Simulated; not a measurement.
Functionals compared on the (10-10) surface of MgB2 in its 1x1 cell (cut with top plane B, bottom plane B), outermost plane spacing 0.89 Å in the ideal cut, in the program (plane waves, PAW). The structure was relaxed with PBE; the other rows are single points on it, each with its references at the same level. Cutoff 420 eV (500 eV for r2SCAN).

Model: 12-atom slab, B8Mg4, 9.8 Å thick at the start (thin: gaps and levels are the slab's own), 12x11x1 mesh, Fermi-Dirac 0.1 eV, dipole correction, all atoms relaxed; held to the start's symmetry, so lower structures may exist; no spin, no spin-orbit, no U. These notes are the PBE run's.

```json
[
 {"functional": "PBE", "surface energy (J/m²)": "3.97", "work function of the top face (eV)": "5.38", "rough cost of the single point": "–"},
 {"functional": "LDA", "surface energy (J/m²)": "4.35", "work function of the top face (eV)": "5.57", "rough cost of the single point": "roughly 27 core-seconds"},
 {"functional": "PBEsol", "surface energy (J/m²)": "4.22", "work function of the top face (eV)": "5.43", "rough cost of the single point": "around 24 core-seconds (rough)"},
 {"functional": "RPBE", "surface energy (J/m²)": "3.79", "work function of the top face (eV)": "5.29", "rough cost of the single point": "around 29 core-seconds (rough)"},
 {"functional": "r2SCAN", "surface energy (J/m²)": "[?]", "work function of the top face (eV)": "[?]", "rough cost of the single point": "very roughly 50 core-seconds"}
]
```

Question: Some entries are withheld; supply them.

Answer: 
- r2SCAN, surface energy (J/m²): 4.19
- r2SCAN, work function of the top face (eV): 5.51

The program is a first-principles code.
